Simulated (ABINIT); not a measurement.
Worked example: self-consistent single point of KF (I4mm, 2 atoms in the cell) in ABINIT.

Method: PBE, norm-conserving pseudopotentials (PseudoDojo nc-sr-05 PBE standard) (plane waves; ABINIT).

```
KF
1.0
    0.00000     2.68838     2.68838
    2.68838     0.00000     2.68838
    2.68838     2.68838     0.00000
K F
1 1
Direct
  0.00930   0.00930   0.99070
  0.50000   0.50000   0.50000
```

Reference input (self-consistent single point, DFT, PBE, plane waves, norm-conserving pseudopotentials (PseudoDojo nc-sr-05 PBE standard)): pseudos = [K.upf, F.upf]; ecut = 1143 eV; ixc = 11; occopt = 3; tsmear = 0.00183747 Ha; ngkpt = 4 4 4; nshiftk = 1; shiftk = 0 0 0; potentials = PseudoDojo nc-sr-05 PBE standard; nband = 13; kptopt = 1; nstep = 50. This run's input differs from it in these lines:

```diff
@@ -25,3 +25,3 @@
 nstep 50
-tolvrs 1.0e-10
+toldfe 3.7e-05
 prtwf 0
```

Output (repeated stretches shortened):

```
--- !BeginCycle
solver: {iscf: 7, nstep: 50, nline: 4, wfoptalg: 0, }
tolerances: {toldfe: 3.70E-05, }
...

     iter   Etot(hartree)      deltaE(h)  residm     vres2
 ETOT  1  -54.723051681555    -5.472E+01 5.697E-02 6.499E+02
 ETOT  2  -54.705876323898     1.718E-02 1.564E-02 5.800E+02
 ETOT  3  -54.818112390912    -1.122E-01 6.808E-03 4.552E+01
 ETOT  4  -54.824575692088    -6.463E-03 4.589E-03 3.911E-01
 ETOT  5  -54.824592317140    -1.663E-05 2.092E-03 7.992E-02
 ETOT  6  -54.824602846924    -1.053E-05 1.040E-03 3.967E-03
 At SCF step    6, etot is converged :
  for the second time, diff in etot=  1.053E-05 < toldfe=  3.700E-05

 Cartesian components of stress tensor (hartree/bohr^3)
  sigma(1 1)= -1.62052855E-05  sigma(3 2)=  0.00000000E+00
  sigma(2 2)= -1.62052855E-05  sigma(3 1)=  0.00000000E+00
  sigma(3 3)= -2.02412983E-05  sigma(2 1)=  0.00000000E+00

 ----iterations are completed or convergence reached----

 reduced coordinates (array xred) for    2 atoms
       0.009299000004      0.009299000004      0.990700999980
       0.499999999992      0.499999999992      0.499999999992
 cartesian forces (eV/Angstrom) at end:
    1      0.00000000000000    -0.00000000000000    -0.06338123389168
    2     -0.00000000000000     0.00000000000000     0.06338123389168
 frms,max,avg= 3.6593172E-02 6.3381234E-02   0.000E+00  0.000E+00  1.113E-03 e/A
   [... lines left out ...]
 Fermi (or HOMO) energy (hartree) =   0.17716   Average Vxc (hartree)=  -0.30894
   [... lines left out ...]
total_energy        : -5.48246028469236E+01
total_energy_eV     : -1.49185331303969E+03
band_energy         : -5.44878878102767E+00
...

-Cartesian components of stress tensor (GPa)         [Pressure=  5.1636E-01 GPa]
- sigma(1 1)= -4.76775880E-01  sigma(3 2)=  0.00000000E+00
- sigma(2 2)= -4.76775880E-01  sigma(3 1)=  0.00000000E+00
- sigma(3 3)= -5.95519455E-01  sigma(2 1)=  0.00000000E+00

 Calculation completed.
```

The run converged in 6 iterations. Against the reference run the free energy hardly moves (within 1 meV/atom), the pressure goes from 0.70 to 0.52 GPa, the largest force goes from 0.073 to 0.063 eV/Å and the gap on the mesh moves little (6.102 to 6.095 eV).

The starting cell has typed, rounded lattice constants, without a prior relaxation at this level. Its lattice was rescaled by up to half a per cent. One atom was moved a little off its site on purpose.
